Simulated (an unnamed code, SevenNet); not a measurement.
Ladder of methods for the bulk modulus B0 of AlB2-type AlB2

Reference value: 170 ± 1 GPa (measured, 300 K, not corrected to a static lattice, Al-deficient sample, Al0.89B2; as tabulated in Loa et al. (2002), arXiv:cond-mat/0206051).

| level (code) | value (GPa) | cell (Å³/atom) |
|---|---|---|
| SevenNet-l3i5 (SevenNet) | 180 | 8.56 |
| LDA (unnamed code) | 192 | 8.25 |
| PBE (unnamed code) | [?] | 8.59 |
| PBEsol (unnamed code) | 184 | 8.47 |
| r²SCAN (unnamed code) | 187 | 8.45 |

**Question.** Some entries are withheld; supply them.

**Answer.** 
- PBE (unnamed code), value (GPa): 178

Differences against the reference: SevenNet-l3i5 +5.9 %, LDA +12.9 %, PBE +4.7 %, PBEsol +8.2 %, r²SCAN +10.0 %.

The reference is not for a static lattice or low temperature, so close values are not ranked against it.

The measured value isn't corrected to a static lattice, so vibrations enter the comparison. A static lattice is as a rule stiffer than a warm one, by over a tenth in soft solids.  Each level is taken at its own relaxed cell. Cutoffs differ between the levels. The unnamed code's density-functional and Hartree–Fock values are scalar-relativistic unless marked +SOC, with PAW data made under PBE.

Machine-learned potentials (SevenNet-l3i5) are trained on DFT data, which may include these solids.

Differences are worked out from the printed values.
